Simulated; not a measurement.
Base system: KNbO$_{3}$ in the cubic perovskite structure (space group Pm-3m, No. 221; a = 3.996 Å).

Calculations: unnamed code, r2SCAN, PAW, cutoff 500 eV, no spin-orbit coupling.

Before the change:

- Band gap = 1.95 eV
- Lattice parameter a = 3.996 Å
- Smallest direct gap = 2.63 eV

Perturbation: a hydrostatic pressure of 30 GPa.

Estimate the effect on the band gap, lattice parameter a and smallest direct gap.

The band gap increases by 0.27 eV (1.95 eV → 2.22 eV); the lattice parameter a decreases by 0.1545 Å to 3.842 Å; the smallest direct gap goes up by 0.20 eV (2.63 eV → 2.83 eV).

Load acts through the strain it causes; cell and atoms are relaxed under it. Whether these cells are dynamically stable was not tested. No other phases were tried under pressure. Many cubic perovskites are stable only at high temperature; tilts and polar distortions were not tested. This is not the structure that KNbO3 has at room temperature and ambient pressure.
